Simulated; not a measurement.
The parent structure is Au in the fcc (Cu type) structure (space group Fm-3m, No. 225; a = 4.0834 Å).

Structures relaxed with Kohn–Sham DFT with the PBEsol functional, run with PAW and 420 eV plane waves, without spin-orbit coupling.

Base:

Simulated powder pattern, Co Kα, λ = 1.79026 Å (kinematic, ideal powder, no thermal factors, no anomalous dispersion; the 14 strongest lines at most, above 2 %, up to 2θ = 90°):

```
2θ (°)  I/Imax (%)    hkl
------  ----------  -----
44.63          100  (111)
52.01           49  (200)
76.63           33  (220)
```

Perturbation: Cu replaces 25.0 % of the Au, ordered in a cell of 4 atoms (starting symmetry C2/m) and fully relaxed.

Starting cell:

```
CuAu3
1.0
    0.00000    -1.98301    -1.98301
   -1.98301    -1.98301     3.96602
   -3.96602     1.98301    -1.98301
Au Cu
3 1
Direct
  0.00000   0.00000   0.00000
  0.50000   0.00000   0.50000
  0.75000   0.50000   0.25000
  0.25000   0.50000   0.75000
```

After the change:

Simulated powder pattern, Co Kα, λ = 1.79026 Å (kinematic, ideal powder, no thermal factors, no anomalous dispersion; the 14 strongest lines at most, above 2 %, up to 2θ = 90°):

```tsv
2θ (°)	I/Imax (%)	hkl
21.96	7.7	(001)
22.50	11	(200)
35.36	11	(201)
38.56	9.6	(110)
45.15	54	(2 0 -2)
45.92	49	(400)
46.00	6.0	(4 0 -1)
46.25	100	(111)
52.35	70	(3 1 -1)
55.80	28	(202)
76.14	12	(6 0 -2)
78.24	12	(020)
79.49	22	(1 1 -3)
80.60	19	(511)
```

The indices refer to each structure's own conventional cell; one index is shown for lines that coincide. The space group is now C2/m (No. 12).

Each cell is one ordered arrangement of few atoms, which overstates ordering effects compared with a random alloy. Stability against distortions was not tested. All final runs are without spin polarisation.
